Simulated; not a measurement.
A periodic model of amorphous Al54O85 on silicon (001): the first 72 atoms (Si72) started as the crystal, and the film has two interfaces. The film was packed at random, melted and quenched on the CHGNet potential while the crystal's atoms were held, annealed with the faces free, and all was then relaxed with DFT. O atoms were pushed apart under 1.9 Å during the dynamics, to hinder bonds among them. The hot cell started wider than the set density and was brought back towards it in steps. It is the lowest in DFT energy of 8 quenches. It is a model cell: composition and starting density were chosen by hand. No dispersion term was used. The lateral cell is the crystal's; c was relaxed. The relaxation (PBE, scalar-relativistic without spin-orbit coupling (plane waves to 420 eV, PAW)) ran on the zone centre alone; on a 2×2×1 Γ-centred mesh force components of up to 0.25 eV/Å and stress components of up to 0.7 GPa stay. A PBE run seeded with moments lost them. It is one small, fast-quenched sample.

```
Al54O85Si72
1.0
   11.60362     0.00000     0.00000
    0.00000    11.60362     0.00000
    0.00000     0.00000    23.33455
Si Al O
72 54 85
Direct
  0.01605   0.08793   0.03488
  0.99156   0.50430   0.00760
  0.02295   0.88200   0.02616
  0.32858   0.20565   0.01735
  0.31919   0.42387   0.01776
  0.35257   0.85606   0.00746
  0.67399   0.20828   0.01496
  0.64522   0.49375   0.01898
  0.66611   0.86921   0.02191
  0.17789   0.15999   0.08256
  0.15368   0.47185   0.06849
  0.19098   0.82672   0.07311
  0.50283   0.17723   0.07058
  0.48136   0.49531   0.07484
  0.50061   0.84702   0.07833
  0.84222   0.16334   0.07176
  0.82570   0.49881   0.06685
  0.84286   0.82665   0.06773
  0.18510   0.98808   0.13549
  0.16124   0.32514   0.13772
  0.17428   0.65026   0.12317
  0.50802   0.01309   0.13410
  0.50375   0.33457   0.13423
  0.50182   0.66762   0.12892
  0.83361   0.99389   0.12987
  0.83752   0.33228   0.12810
  0.83675   0.66174   0.12627
  0.00636   0.99563   0.18646
  0.99366   0.32986   0.19173
  0.00545   0.66111   0.18175
  0.34581   0.00288   0.19347
  0.33543   0.33042   0.19102
  0.33575   0.66106   0.18543
  0.67206   0.99519   0.19249
  0.67239   0.32823   0.18953
  0.67144   0.66147   0.18624
  0.99565   0.16127   0.24742
  0.99900   0.50110   0.24389
  0.99808   0.82485   0.24160
  0.33447   0.16740   0.25104
  0.34084   0.49870   0.24638
  0.33653   0.82793   0.24217
  0.66771   0.16236   0.25047
  0.67690   0.49670   0.24593
  0.66592   0.82284   0.24792
  0.16359   0.17521   0.30467
  0.16711   0.49774   0.29866
  0.16807   0.82873   0.29665
  0.49935   0.15373   0.30996
  0.51034   0.49388   0.30345
  0.49312   0.81539   0.30378
  0.83326   0.16137   0.30878
  0.84107   0.49520   0.30697
  0.83670   0.83045   0.30370
  0.16337   0.99908   0.35159
  0.17568   0.34415   0.36347
  0.17952   0.66113   0.35589
  0.49046   0.97630   0.36430
  0.50568   0.32817   0.36119
  0.49955   0.65431   0.36667
  0.82369   0.00135   0.36931
  0.85333   0.32304   0.36862
  0.83589   0.66404   0.36182
  0.00214   0.97700   0.41137
  0.01862   0.34166   0.42852
  0.01181   0.70215   0.40763
  0.31390   0.96349   0.41474
  0.34438   0.37129   0.41937
  0.33230   0.58126   0.41543
  0.65418   0.92797   0.41761
  0.67607   0.34001   0.41504
  0.66754   0.72056   0.41070
  0.20818   0.24753   0.86496
  0.13611   0.56712   0.64001
  0.39920   0.30361   0.52348
  0.94595   0.98583   0.54533
  0.09267   0.08478   0.65685
  0.88977   0.63476   0.83909
  0.55179   0.00219   0.70964
  0.28339   0.17621   0.74044
  0.19936   0.74905   0.49252
  0.69456   0.54524   0.52235
  0.57717   0.51887   0.72769
  0.17145   0.72917   0.73738
  0.17334   0.11613   0.48463
  0.28764   0.92808   0.69442
  0.00710   0.15290   0.78937
  0.06513   0.04384   0.92948
  0.53930   0.14918   0.60843
  0.52940   0.68596   0.93590
  0.82462   0.28675   0.80747
  0.79509   0.29287   0.58282
  0.25847   0.24862   0.61592
  0.33609   0.05064   0.93328
  0.66705   0.95998   0.51972
  0.37230   0.43146   0.72435
  0.24048   0.51332   0.54502
  0.00984   0.38521   0.88162
  0.72198   0.04769   0.81070
  0.97632   0.87064   0.80707
  0.08778   0.81971   0.61736
  0.04186   0.21894   0.55603
  0.09954   0.27422   0.98907
  0.57352   0.90799   0.89540
  0.01221   0.51307   0.76040
  0.66391   0.32051   0.90940
  0.79053   0.38462   0.70322
  0.63391   0.68597   0.82066
  0.47325   0.46825   0.84616
  0.97863   0.56537   0.51756
  0.77702   0.04478   0.93617
  0.73272   0.85829   0.72153
  0.31671   0.58912   0.94887
  0.18679   0.97026   0.81539
  0.82395   0.15732   0.46876
  0.61233   0.32784   0.52300
  0.56913   0.23939   0.74993
  0.43769   0.62110   0.61741
  0.81701   0.75820   0.58546
  0.54880   0.72955   0.52430
  0.53333   0.89066   0.61490
  0.47238   0.17068   0.85001
  0.21602   0.53242   0.83729
  0.06718   0.71974   0.92131
  0.01013   0.32194   0.68083
  0.79099   0.64706   0.71293
  0.60569   0.82153   0.95901
  0.43565   0.56791   0.89967
  0.63634   0.95486   0.76752
  0.55568   0.58688   0.56362
  0.80764   0.02685   0.52129
  0.18872   0.15341   0.55652
  0.70760   0.97324   0.87714
  0.29869   0.78121   0.71114
  0.51593   0.37899   0.73204
  0.12439   0.83354   0.78734
  0.91692   0.38622   0.74676
  0.02029   0.17433   0.71152
  0.69354   0.17954   0.94159
  0.77634   0.36298   0.86708
  0.97831   0.44823   0.47112
  0.99551   0.08291   0.59766
  0.70318   0.99932   0.99844
  0.84519   0.62093   0.54903
  0.13509   0.93452   0.66302
  0.15065   0.59245   0.77432
  0.28354   0.61125   0.48882
  0.04215   0.01738   0.48359
  0.28209   0.00980   0.76033
  0.72451   0.41812   0.56098
  0.71766   0.51718   0.69550
  0.38797   0.72194   0.97135
  0.84223   0.13263   0.79295
  0.94646   0.84820   0.58072
  0.67386   0.72023   0.74811
  0.43127   0.95728   0.66828
  0.28846   0.32338   0.69434
  0.61411   0.15930   0.81624
  0.85506   0.88338   0.76454
  0.55776   0.01408   0.56993
  0.42172   0.19380   0.77565
  0.65099   0.44574   0.46297
  0.05639   0.66997   0.47654
  0.03716   0.01306   0.81644
  0.00164   0.61841   0.96586
  0.09411   0.28954   0.61957
  0.97494   0.75502   0.86054
  0.80753   0.75098   0.66130
  0.17802   0.79295   0.56160
  0.56862   0.55149   0.80165
  0.64536   0.91481   0.66568
  0.40603   0.21117   0.59080
  0.09006   0.70137   0.66933
  0.66075   0.22289   0.58361
  0.54024   0.76953   0.86366
  0.45254   0.55878   0.68783
  0.67074   0.67115   0.47938
  0.47192   0.02403   0.89081
  0.75268   0.65273   0.85976
  0.09031   0.53483   0.56878
  0.24012   0.12561   0.66909
  0.56714   0.14621   0.68645
  0.33993   0.19099   0.88620
  0.07059   0.46947   0.68969
  0.86684   0.32611   0.64618
  0.68251   0.82347   0.56080
  0.89296   0.23894   0.53313
  0.17324   0.19504   0.79546
  0.91732   0.04011   0.91629
  0.20691   0.99600   0.89100
  0.62618   0.58539   0.96665
  0.28091   0.37233   0.55983
  0.08093   0.24436   0.47544
  0.28619   0.57593   0.61286
  0.71425   0.30131   0.74991
  0.27291   0.84388   0.44778
  0.20062   0.63508   0.89750
  0.97370   0.27391   0.83424
  0.30571   0.07586   0.45880
  0.46150   0.76597   0.59526
  0.68327   0.23324   0.46800
  0.99652   0.83878   0.42546
  0.99603   0.38964   0.95825
  0.34458   0.47146   0.80037
  0.90617   0.62635   0.75931
  0.16811   0.39793   0.86663
  0.10977   0.20070   0.91865
  0.98282   0.51269   0.84137
  0.65584   0.35718   0.98648
  0.06118   0.85832   0.95554
  0.52701   0.33357   0.87271
```

Cut-offs for bonds: Si-Si 2.60 Å, Si-Al 2.55 Å, Si-O 2.12 Å, Al-Al 2.66 Å, Al-O 2.32 Å, O-O 1.58 Å. Two cations that share two anions don't count as bonded, nor two that share one unless they lie closer than Si-Si 2.38 Å, Si-Al 2.48 Å, Al-Al 2.59 Å. Bonds from atoms of the crystal to atoms of the film: 22 Si-O, 2 Si-Al.

At PBE the highest filled and lowest empty level of the cell lie 0.17 eV apart on a 2×2×1 Γ-centred mesh and 0.42 eV at the zone centre alone. Single points at the zone centre follow on the same geometry (r2SCAN at 500 eV). Shares are charges in the atoms' smoothed Voronoi cells, summed over 1 Å slices within the crystal's planes.

Problem. What gap do r2SCAN give at the zone centre, and where do the two edge levels lie?

Solution. 
```json
[
 {"functional": "PBE", "gap at the zone centre (eV)": "0.42", "share of the highest filled level in the crystal's slices": "0.43", "share of the lowest empty level there": "0.49"},
 {"functional": "r2SCAN", "gap at the zone centre (eV)": "0.49", "share of the highest filled level in the crystal's slices": "0.41", "share of the lowest empty level there": "0.67"}
]
```
At r2SCAN the highest filled level lies across crystal and interface and the lowest empty one across crystal and interface.
